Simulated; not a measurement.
GaN: response to strain

Base system: GaN in the wurtzite structure (space group P6_3mc, No. 186; a = 3.152 Å, c = 5.138 Å). Axes: x lies along a and z along c of the hexagonal cell.

Strains are applied to the cell and any free atomic positions relax.

Method: LDA (PAW, no spin-orbit coupling).

Candidates:
(a) uniaxial strain ε_zz = +3.00 %
(b) uniaxial strain ε_zz = +2.40 %
(c) uniaxial strain ε_zz = +1.80 %
(d) uniaxial strain ε_zz = +1.20 %

Notes on the quantities. energy relative to the base: free energy F.

Q: Order them by energy relative to the base, highest first.

A: (a) uniaxial strain ε_zz = +3.00 % (+12 meV/atom), (b) uniaxial strain ε_zz = +2.40 % (+7.9 meV/atom), (c) uniaxial strain ε_zz = +1.80 % (+4.5 meV/atom), (d) uniaxial strain ε_zz = +1.20 % (+2.0 meV/atom)

Whether these cells are dynamically stable was not tested.
